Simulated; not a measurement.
Surface energy of the (100) surface of fcc Ca in its 1x1 cell, outermost plane spacing 2.77 Å in the ideal cut, worked from total energies, which count from the potentials' own zero.

Calculation: PBE (plane waves to 420 eV, PAW).

Slab: 5 atoms, 11.1 Å thick at the start; k 10x10x1, smearing 0.1 eV, dipole-corrected; all atoms relaxed; held to the start's symmetry, so lower structures may exist; no spin, no spin-orbit, no U.

| quantity | value |
|---|---|
| slab, Ca5 | -9083.4345 eV |
| bulk cell, Ca, on the slab's in-plane mesh | -1816.8615 eV |
| area of one face | 15.290 Å² |

Q: What surface energy follows, as the mean over the slab's two faces?

A: the slab holds N = 5 bulk cells, so E(slab) − N·E(bulk) = 0.873 eV. Divided by 2A = 30.58 Å² this is 28.5 meV/Å², and with 1 eV/Å² = 16.02 J/m², γ = 0.46 J/m².
